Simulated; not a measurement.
**What biaxial strain −0.80 %, plane normal [001], relaxed out of plane does to GeSe**

The parent structure is GeSe in the GeS type structure (space group Pnma, No. 62; a = 10.5197 Å, b = 3.8238 Å, c = 4.1422 Å; layered, stacked along the Cartesian x axis). Axes: x, y, z lie along a, b, c of the conventional cell.

The change: biaxial strain −0.80 %, plane normal [001], relaxed out of plane (Cartesian); in-plane vectors clamped, the third vector and the atoms free.

The values are results of PBEsol-D3(BJ)/PAW, without spin-orbit coupling, earlier PAW set, not measurements. k-mesh 3×9×8 along a, b, c (Γ-centred); smearing 0.05 eV (Fermi–Dirac), for the changed cell.

```csv
quantity,base,changed,shift
volume per atom,20.83 Å³,20.68 Å³,-0.15 Å³
space group,Pnma (No. 62),Pnma (No. 62),–
shortest interatomic distance,2.559 Å,2.561 Å,+0.0015 Å
"pressure (mean of the normal stresses, compression positive)",0.0 kbar,4.0 kbar,+3.91 kbar
band gap,0.11 eV,0.16 eV,+0.05 eV
gap character,"indirect, Γ–Z (67 % along) → Γ–Z (17 % along)","indirect, Γ–Z (67 % along) → Γ–Z (17 % along)",–
width of the top valence band,1.97 eV,1.94 eV,-0.03 eV
out-of-plane strain,–,+0.90 %,–
mean in-plane stress (compression positive),–,+0.6 GPa,–
```

Cost of the whole job for the changed cell (relaxation, final SCF and bands): very roughly 4 core-minutes.

Stability against distortions was not tested. The gap of GeSe depends on the level of theory; measured GeSe is a semiconductor with a far larger gap than here.
